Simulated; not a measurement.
Three (110) junctions of the zinc blende or diamond type, all on the lattice of AlAs.

Plane-wave PAW runs of the program at 420 eV without spin–orbit coupling: superlattices relaxed at PBE give the line-up of the potential, and HSE06 the edges of the strained bulks, on coarser meshes and at the points of PBE's edges. Conduction edges are the lowest valleys, and lattices are PBE's, which mostly lie over measured ones. Materials are held in the type named, stable or not, and perovskites are cubic and untilted by symmetry.

```
junction       valence offset (eV)  conduction offset (eV)
-------------  -------------------  ----------------------
InP less AlAs                +0.38                   -0.54
ZnS less InP                 -1.18                   +0.15
```

Task: What does the direct junction give for ZnS less AlAs, and how well does transitivity hold?

Result: Valence -1.03 eV and conduction -0.62 eV. The two steps sum to -0.80 eV for the valence edge, so the direct junction departs by -0.23 eV. The bulk edges cancel in the sum, so the departure lies in the three line-ups (interface dipoles, layer thickness, mesh).
